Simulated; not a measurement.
Consider InP in the zinc blende structure (space group F-43m, No. 216).

```
CELL_PARAMETERS angstrom
      0.00000     2.97990     2.97990
      2.97990     0.00000     2.97990
      2.97990     2.97990     0.00000
ATOMIC_POSITIONS crystal
  P  0.75000 0.75000 0.75000
  In 0.00000 0.00000 0.00000
```

Cartesian axes are those of the cell as printed.

Computed with PBE, without spin-orbit coupling, earlier PAW set.

For the base:

| Item | Value |
|---|---|
| Valley order | Γ 0.44 eV; L along ⟨111⟩ 1.38 eV; X along ⟨100⟩ 1.85 eV |
| Volume per atom | 26.46 Å³ |

The change: uniaxial stress, 3 GPa tension along x, with the cell and atoms free to relax against it.

**Question.** What does the calculation give for the valley order after the change?

**Answer.** The valley order (the lowest conduction-band minima on the path, energy above the VBM, named in the base's zone) goes from Γ 0.44 eV; L along ⟨111⟩ 1.38 eV; X along ⟨100⟩ 1.85 eV to Γ 0.22 eV; L along [1-11] 1.18 eV; a point along [001], about 1.0 Å⁻¹ from Γ 1.67 eV.

**Question.** What does the calculation give for the volume per atom after the change?

**Answer.** The volume per atom rises by 0.43 Å³ (26.46 Å³ → 26.89 Å³).

The levels and masses belong to the bands next to the band gap. Load acts through the strain it causes; cell and atoms are relaxed under it. Stability under load was not tested beyond the relaxation.
